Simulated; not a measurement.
A geometry from early in the relaxation of Cl on the unreconstructed (0001) surface of Ti2AlC (top plane Al), one in a 1x1 cell, started at the site 'hollow Al-Al-Al over Ti at depth 2.2 Å'.

```yaml
crystal:
  lattice:
    - [3.06600, 0.00000, 0.00000]
    - [-1.53300, 2.65523, 0.00000]
    - [0.00000, 0.00000, 33.00000]
  atoms:
    - { symbol: Al, position: [0.33333, 0.66667, 0.29310] }
    - { symbol: Ti, position: [0.66667, 0.33333, 0.36087] }
    - { symbol: C, position: [0.00000, 0.00000, 0.39608] }
    - { symbol: Ti, position: [0.33333, 0.66667, 0.43058] }
    - { symbol: Al, position: [0.66667, 0.33333, 0.49999] }
    - { symbol: Ti, position: [0.33333, 0.66667, 0.56870] }
    - { symbol: C, position: [0.00000, 0.00000, 0.60319] }
    - { symbol: Ti, position: [0.66667, 0.33333, 0.63781] }
    - { symbol: Al, position: [0.33333, 0.66667, 0.70647] }
    - { symbol: Cl, position: [0.66667, 0.33333, 0.75575] }
```

Slab: 10 atoms, 13.7 Å thick at the start under the adsorbate; k 10x10x1, smearing 0.1 eV, dipole-corrected; one frame; symmetry of the start imposed; no spin, no spin-orbit, no U, no dispersion correction.

Question: Which of the free atoms feel forces over three tenths of the largest in PBE run with an electronic-structure code, and what are they? Held atoms (counted from 1): 1, 2, 3, 4.

Answer: 

```tsv
atom	Fx (eV/Å)	Fy	Fz
Al9	0.00	0.00	-1.24
Cl10	0.00	0.00	1.10
```
